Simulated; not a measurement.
An input (r2SCAN/PAW, no spin-orbit coupling):

Input:
```yaml
crystal:
  lattice:
    - [0, 3.0090085936, 3.0090085936]
    - [3.0090085936, 0, 3.0090085936]
    - [3.0090085936, 3.0090085936, 0]
  atoms:
    - { symbol: Co, position: [0.75, 0.75, 0.75], spin: 2.2 }
    - { symbol: In, position: [0, 0, 0], spin: 0 }
basis: { ecutwfc: 500, ecutrho_ratio: 4, xc_grid: 4, fft_grid_basis: typed }
kpoints: { mp_grid: { grid: [13, 13, 13] } }
hamiltonian:
  xc: r2scan
  dispersion: none
  pseudopotentials: { kind: paw }
magnetization: { spin_polarized: true }
scf: { occupations: { method: fermi_dirac, width: 0.05 } }
output: { forces: true, stress: true }
checkpoint: { write: state.ck, write_every: 1000 }
```

**Question.** Which symmetry and how many k-points will the program report, and about how many plane waves at Γ?

**Answer.** Space group F-43m (ITA 216) with 24 operations, k-points 84 of 2197, and 1411 plane waves at Γ.

The magnetic state is the one reached from the starting moments; the real material's order can differ, and small cells can't hold many antiferromagnetic ones. Stability against distortions to lower symmetry was not tested. The cell is InP, after this change: P → Co; the result is a hypothetical phase, not in the database extracts checked.
